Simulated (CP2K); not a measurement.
CP2K run on LaBiSe2O (P1, 10 atoms in the cell): relaxation of the atoms.

Method of the run: CP2K 2026.2 with PBEsol, GPW, DZVP-MOLOPT-SR-GTH basis, GTH-PBE potentials (GTH_POTENTIALS).

The change in words: atoms moved at random; EPS_SCF: 1e-07 → 0.001; EXTRAPOLATION: default → USE_GUESS; MAX_FORCE: default → 0.0006; RMS_FORCE: default → 0.0004. Reference geometry:
```
CELL_PARAMETERS angstrom
      4.15404     0.00000     0.00000
      0.00000     4.15404     0.00000
      0.00000     0.00000    14.84367
ATOMIC_POSITIONS crystal
  La 0.00000 0.50000 0.91833
  La 0.50000 0.00000 0.08167
  Bi 0.00000 0.50000 0.36734
  Bi 0.50000 0.00000 0.63266
  Se 0.00000 0.50000 0.18844
  Se 0.50000 0.00000 0.81156
  Se 0.00000 0.50000 0.60668
  Se 0.50000 0.00000 0.39332
  O  0.00000 0.00000 0.00000
  O  0.50000 0.50000 0.00000
```

Reference input (self-consistent single point, DFT PBEsol, GPW, DZVP-MOLOPT-SR-GTH basis, GTH-PBE potentials (GTH_POTENTIALS)): CUTOFF = 500 Ry; REL_CUTOFF = 40 Ry; SMEAR/METHOD = GAUSSIAN; SIGMA = 0.01 eV; KPOINTS/SCHEME = MONKHORST-PACK 4 4 1; GAMMA_CENTERED = T; XC_FUNCTIONAL = PBE:PBESOL; La/BASIS_SET = DZVP-MOLOPT-SR-GTH-q11; La/POTENTIAL = GTH-PBE-q11; Bi/BASIS_SET = DZVP-MOLOPT-SR-GTH-q5; Bi/POTENTIAL = GTH-PBE-q5; Se/BASIS_SET = DZVP-MOLOPT-SR-GTH-q6. This run's input differs from it in these lines:

```diff
@@ -2,3 +2,3 @@
   PROJECT scf
-  RUN_TYPE ENERGY_FORCE
+  RUN_TYPE GEO_OPT
   PRINT_LEVEL MEDIUM
@@ -15,2 +15,3 @@
       EPS_DEFAULT 1E-10
+      EXTRAPOLATION USE_GUESS
     &END QS
@@ -23,3 +24,3 @@
       SCF_GUESS ATOMIC
-      EPS_SCF 1E-7
+      EPS_SCF 0.001
       MAX_SCF 100
@@ -73,12 +74,12 @@
       SCALED
-      La       0.00000000     0.50000000     0.91833000
-      La       0.50000000     0.00000000     0.08167000
-      Bi       0.00000000     0.50000000     0.36734000
-      Bi       0.50000000     0.00000000     0.63266000
-      Se       0.00000000     0.50000000     0.18844000
-      Se       0.50000000     0.00000000     0.81156000
-      Se       0.00000000     0.50000000     0.60668000
-      Se       0.50000000     0.00000000     0.39332000
-      O        0.00000000     0.00000000     0.00000000
-      O        0.50000000     0.50000000     0.00000000
+      La       0.00343400     0.49078800     0.91586500
+      La       0.49432300    -0.00232700     0.08552700
+      Bi       0.01205000     0.49639000     0.36725400
+      Bi       0.48115000    -0.00512600     0.62984600
+      Se      -0.01204500     0.48100300     0.19111400
+      Se       0.51164800     0.01365600     0.81041900
+      Se      -0.00120100     0.50855400     0.60705200
+      Se       0.50353400     0.00676600     0.39484400
+      O        0.00491900     0.01563200    -0.00174000
+      O        0.50218800     0.49466500    -0.00018200
     &END COORD
@@ -108,2 +109,18 @@
 &END FORCE_EVAL
+&MOTION
+  &GEO_OPT
+    OPTIMIZER BFGS
+    MAX_ITER 60
+    MAX_FORCE 6E-4
+    RMS_FORCE 4E-4
+  &END GEO_OPT
+  &PRINT
+    &CELL ON
+    &END CELL
+    &RESTART OFF
+    &END RESTART
+    &RESTART_HISTORY OFF
+    &END RESTART_HISTORY
+  &END PRINT
+&END MOTION
```

Output (repeated stretches shortened):

```
 SCF WAVEFUNCTION OPTIMIZATION

  Step     Update method      Time    Convergence         Total energy    Change
     1 NoMix/Diag. 0.20E+00      -     2.20188220      -144.8042605397 -1.45E+02
     2 Broy./Diag. 0.20E+00      -     0.23418843      -140.1288157274  4.68E+00
     3 Broy./Diag. 0.20E+00      -     0.20089029      -143.0111445944 -2.88E+00
     4 Broy./Diag. 0.20E+00      -     0.10474383      -144.4331924367 -1.42E+00
     5 Broy./Diag. 0.20E+00      -     0.07458647      -143.9837688996  4.49E-01
     6 Broy./Diag. 0.20E+00      -     0.04753391      -144.4625079763 -4.79E-01
     7 Broy./Diag. 0.20E+00      -     0.02128528      -144.2015122931  2.61E-01
     8 Broy./Diag. 0.20E+00      -     0.00255150      -144.3273502647 -1.26E-01
     9 Broy./Diag. 0.20E+00      -     0.00408755      -144.3383105541 -1.10E-02
    10 Broy./Diag. 0.20E+00      -     0.00057666      -144.3550757037 -1.68E-02
  *** SCF run converged in    10 steps ***

  Overlap energy of the core charge distribution:               0.00000000343788
  Self energy of the core charge distribution:               -313.61808373980750
  Core Hamiltonian energy:                                     70.99142213264102
  Hartree energy:                                             124.75461850104138
  Exchange-correlation energy:                                -26.48303260104376
  Smearing free energy correction:                             -0.00000000000000
  Fermi energy:                                                 0.18844268431586

  Total energy:                                              -144.35507570373099
  Total energy (extrapolated to sigma->0):                   -144.35507570373099

                     Mulliken Population Analysis

   [... lines left out ...]
  Fermi energy:                                                 0.18775948522452
  Total energy:                                              -144.35845187242802
  Fermi energy:                                                 0.20057672430841
  Total energy:                                              -144.36083397447618
 ***                    GEOMETRY OPTIMIZATION COMPLETED                      ***
  Fermi energy:                                                 0.20057672430841
  Total energy:                                              -144.36083397447618
   [... lines left out ...]
       8     Se       3          6.385137                             -0.385137
       9     O        4          6.639963                             -0.639963
      10     O        4          6.639963                             -0.639963
 # Total charge                             68.000000                  0.000000

 ENERGY| Total FORCE_EVAL ( QS ) energy [hartree]           -144.360833974476179
```

The relaxation met its force thresholds, but EPS_SCF = 0.001 is loose: the energy still changed by about 0.01 hartree in the last SCF step. The energy, forces, pressure and gap below therefore carry an SCF error, and the small largest force doesn't prove that the atoms sit at the true minimum.

Summary of the result:
| Property | Result |
|---|---|
| Free energy E − TS | -3928.2584 eV |
| Top of the valence band (on the code's own zero) | 4.85 eV |
| Gap on the k-point mesh | 0.76 eV |
| Pressure | -0.99 GPa |
| Largest force (vector length) | 0.001 eV/Å |
| Relaxation steps | 34 |

The starting cell comes from a database of computed structures (which also holds hypothetical and non-ambient phases and stackings), without a prior relaxation at this level. For this run, on top of that: atoms moved at random. Spin-orbit coupling is off. Values carry the incompleteness of an atom-centred basis. The potentials were made for another functional than the one used.

Cost on one core of a shared machine: roughly 20 min.
